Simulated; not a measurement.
Starting structure for Li on the 1x1 (101) surface of tetragonal HfO2 (a metastable polymorph) (cut with top plane O), one in a 1x1 cell, started at the site 'over O at depth 1.5 Å'.

Host crystal: tetragonal HfO2, with a band gap (PBE, scalar-relativistic without spin-orbit coupling).

```yaml
crystal:
  lattice:
    - [3.60437, 0.00000, 0.00000]
    - [0.00000, 6.37980, 0.00000]
    - [0.00000, 0.00000, 27.00000]
  atoms:
    - { symbol: O, position: [0.50000, 0.49823, 0.35994] }
    - { symbol: O, position: [0.00000, 0.06249, 0.36635] }
    - { symbol: Hf, position: [0.00000, 0.67743, 0.39515] }
    - { symbol: Hf, position: [0.50000, 0.20103, 0.38953] }
    - { symbol: O, position: [0.50000, 0.82681, 0.41413] }
    - { symbol: O, position: [0.00000, 0.39012, 0.42622] }
    - { symbol: O, position: [0.50000, 0.16626, 0.46739] }
    - { symbol: O, position: [0.00000, 0.72762, 0.47620] }
    - { symbol: Hf, position: [0.00000, 0.35300, 0.50309] }
    - { symbol: Hf, position: [0.50000, 0.87026, 0.49690] }
    - { symbol: O, position: [0.50000, 0.49563, 0.52380] }
    - { symbol: O, position: [0.00000, 0.05699, 0.53261] }
    - { symbol: O, position: [0.50000, 0.83313, 0.57378] }
    - { symbol: O, position: [0.00000, 0.39644, 0.58587] }
    - { symbol: Hf, position: [0.00000, 0.02223, 0.61047] }
    - { symbol: Hf, position: [0.50000, 0.54583, 0.60485] }
    - { symbol: O, position: [0.50000, 0.16076, 0.63365] }
    - { symbol: O, position: [0.00000, 0.72503, 0.64006] }
    - { symbol: Li, position: [0.00000, 0.39644, 0.69191] }
```

The numbers are results of PBE (plane waves to 420 eV, PAW), not measurements.

Slab: 19 atoms, 7.6 Å thick at the start under the adsorbate (thin: gaps and levels are the slab's own); k 6x3x1, smearing 0.01 eV, dipole-corrected; 8 atoms held, the rest relaxed; symmetry of the start imposed; spin-polarised, no spin-orbit, no U, no dispersion correction. Held atoms (counted from 1): 1, 2, 3, 4, 5, 6, 7, 8.

Question: Which atoms move most when this structure relaxes, how far, and what energy is gained?

Answer: the energy falls by 0.67 eV. The run ends with a moment of 0.9 μB a cell, a value that depends on the mesh. At the end Li is bonded to a single O, at 1.80 Å; the nearest Hf is 3.24 Å away. In PBE this end state is, or lies within 0.03 eV of, the lowest of the starts that converged. Moves over a fifth of the largest (Å, atoms counted from 1):

| atom | Δx | Δy | Δz |
|---|---|---|---|
| Li19 | 0.00 | 1.54 | 0.38 |

Path of the relaxation:

| step | E − E_final (eV) | largest force component (eV/Å) |
|---|---|---|
| 1 | 0.666 | 0.992 |
| 3 | 0.391 | 0.615 |
| 4 | 0.271 | 0.470 |
| 6 | 0.106 | 0.291 |
| 8 | 0.019 | 0.117 |
| 10 | 0.003 | 0.268 |
| 11 | 0.000 | 0.045 |
| 13 | 0.000 | 0.023 |
